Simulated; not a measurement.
Step 1 of the relaxation of N on the Se site in monolayer 1H WSe2, charge 0: positions (Å) and forces (eV/Å). Calculation: PBE, PAW (plane waves to 420 eV). 3×3×1 Γ-centred k-points, spin-polarised from a moment of 1 μB. The relaxation began from host sites, with small random moves.

```
48
Lattice="13.2809 0.0000 0.0000 -6.6404 11.5016 0.0000 0.0000 0.0000 20.0000" Properties=species:S:1:pos:R:3:forces:R:3 pbc="T T T"
W     -0.0395     1.8737    10.0129    1.7935   -0.8470    1.1508
N      1.7108     0.9403    11.6517    0.0835    0.2287   -4.9079
Se     1.6081     0.9462     8.2944    0.4614    0.2041    0.5231
W     -1.6629     4.7939     9.9916   -0.0669   -0.0162    0.1750
Se    -0.0299     3.7835    11.6652    0.3627    0.1062    0.0615
Se    -0.0049     3.8309     8.3287   -0.0083   -0.2586    0.0346
W     -3.3198     7.6610    10.0060    0.1350    0.0764   -0.1627
Se    -1.6689     6.7112    11.6791    0.1668   -0.0557    0.0270
Se    -1.6608     6.7105     8.3306    0.0317    0.0242   -0.1523
W     -4.9720    10.5297     9.9421   -0.3897    1.8212    2.3959
Se    -3.2839     9.6074    11.6363   -0.7022   -0.0032    0.4098
Se    -3.3167     9.5776     8.3261    0.0430   -0.1500   -0.4396
W      3.3223     1.8677    10.0343   -2.0326   -0.5171    1.3668
Se     4.9952     0.9011    11.6688   -0.2834    0.4641    0.3878
Se     4.9736     0.9644     8.3223   -0.0163    0.0034   -0.0085
W      1.6544     4.7861     9.9969    0.1554    0.0870    0.4619
Se     3.3232     3.8427    11.7375   -0.1360   -0.4337   -0.8082
Se     3.3278     3.8344     8.3266   -0.0782   -0.3381    0.3057
W      0.0067     7.6737     9.9990   -0.1306   -0.2721    0.0761
Se     1.6579     6.7120    11.6865   -0.0343   -0.1306   -0.0821
Se     1.6613     6.7165     8.3165    0.0072   -0.1280    0.0764
W     -1.6568    10.5387     9.9929    0.2921    0.0335   -0.4201
Se     0.0008     9.5824    11.6696    0.0073   -0.0011    0.1995
Se    -0.0031     9.5766     8.3244    0.1094    0.0865   -0.1393
W      6.6389     1.9129    10.0079   -0.0442    0.1273   -0.1945
Se     8.3029     0.9671    11.6772    0.0098   -0.0871    0.0801
Se     8.2957     0.9645     8.3172    0.0532   -0.0551    0.1819
W      4.9863     4.7970     9.9951   -0.0930   -0.1084    0.3646
Se     6.6362     3.8354    11.6860   -0.0121   -0.0451   -0.0321
Se     6.6493     3.8335     8.3233   -0.0881   -0.0429    0.0019
W      3.3188     7.6638    10.0080   -0.0297    0.0499   -0.1558
Se     4.9834     6.7168    11.6745   -0.0220   -0.0999    0.1346
Se     4.9786     6.7153     8.3282    0.0090   -0.0386   -0.1043
W      1.6577    10.5400    10.0081    0.0544    0.1164   -0.2214
Se     3.3292     9.5837    11.6783   -0.0542    0.0055   -0.0054
Se     3.3152     9.5918     8.3194    0.0249   -0.0969    0.0801
W      9.9658     1.9221    10.0052    0.1320   -0.3139   -0.0176
Se    11.6188     0.9196    11.7239    0.1245    0.2174   -0.3485
Se    11.6221     0.9603     8.3130   -0.2126   -0.0123    0.0065
W      8.2990     4.7850    10.0050    0.0083    0.0389   -0.0550
Se     9.9632     3.8378    11.6706    0.0048   -0.0006    0.1552
Se     9.9623     3.8250     8.3214   -0.0516    0.0922   -0.0338
W      6.6377     7.6616    10.0059   -0.0096    0.4470    0.1819
Se     8.3069     6.7155    11.6797   -0.0798   -0.0626    0.0623
Se     8.3001     6.7023     8.3275   -0.0257    0.0011   -0.0141
W      4.9866    10.5436     9.9935    0.0781    0.1550    0.3551
Se     6.6383     9.6223    11.7249    0.4224   -0.0609   -0.7957
Se     6.6338     9.5791     8.3194    0.0304   -0.2103   -0.1567
```

The cell's energy here lies 3.47 eV above the relaxed end, reached after 7 steps.
